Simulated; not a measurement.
## How far to go with the k-point mesh at a smearing width of 0.05 eV: Cd (P-3m1, 2 atoms in the cell)

```
CELL_PARAMETERS angstrom
      1.48553    -2.57301     0.00000
      1.48553     2.57301     0.00000
      0.00000     0.00000     5.60314
ATOMIC_POSITIONS crystal
  Cd 0.33333 0.66667 0.25892
  Cd 0.66667 0.33333 0.75000
```

Method: PBE (plane waves, PAW).

Base settings: basis.ecutwfc = 420 eV; kpoints.mp_grid.grid = 13 13 6; hamiltonian.xc = pbe; hamiltonian.pseudopotentials = {kind: paw} (the program's default PAW files); scf.occupations.method = gaussian; scf.occupations.width = 0.1 eV.

In this ladder: scf.occupations.width = 0.05 eV.

The second cell is the first with its lattice scaled by 0.98.

Only quantities that move along the ladder and can be compared are tabulated.

The count of work is k-points × plane waves × bands × iterations; it is no time. 

The starting cell has typed, rounded lattice constants, without a prior relaxation at this level. Its lattice was rescaled by up to half a per cent. One atom was moved a little off its site on purpose. In the base run, with a pressure of about 3 GPa the cell is away from its equilibrium volume at this level. The program's pressure includes its estimate of the finite-basis (Pulay) stress.

| kpoints.mp_grid.grid | free energy less the last step's (meV/atom) | energy of the compressed cell less the first (meV/atom) | pressure (GPa) | largest difference of a force vector from the last step's (eV/Å) | count of work / last |
|---|---|---|---|---|---|
| 5 5 2 | 92.27 | 48.99 | 3.90 | 0.076 | 0.0085 |
| 5 5 3 | 13.87 | 48.35 | 3.95 | 0.040 | 0.010 |
| 7 7 3 | -27.07 | 43.70 | 3.35 | 0.017 | 0.017 |
| 8 8 4 | 12.91 | 45.83 | 3.62 | 0.002 | 0.030 |
| 10 10 5 | -6.65 | 44.16 | 3.42 | 0.013 | 0.049 |
| 11 11 6 | 6.96 | 45.10 | 3.54 | 0.004 | 0.071 |
| 14 14 7 | 5.16 | 45.06 | 3.54 | 0.000 | 0.12 |
| 17 17 8 | 2.95 | 44.53 | 3.48 | 0.003 | 0.20 |
| 20 20 10 | 1.62 | 44.21 | 3.44 | 0.003 | 0.34 |
| 25 25 12 | 0.07 | 44.16 | 3.43 | 0.000 | 0.61 |
| 30 30 14 | 0.00 | 43.88 | 3.40 | 0.000 | 1.0 |

State of the pressure at the end of the ladder: still drifting one way, by 0.04 GPa over the last two steps, so the last step is no safe reference.

Coarsest kpoints.mp_grid.grid that holds the forces within 0.005 eV/Å of the last step, with all finer ones: 11 11 6, at 0.071 of the last step's count of work; the step before is off by 0.013 eV/Å.

State of the energy of the compressed cell less the first at the end of the ladder: still drifting one way, by 0.33 meV/atom over the last two steps, so the last step is no safe reference.

Two neighbours can agree and both be off: 11 11 6 and 14 14 7 differ by 0.04 meV/atom in the energy of the compressed cell less the first, yet lie about 1.2 meV/atom from the last step.

Keys are those of the program.
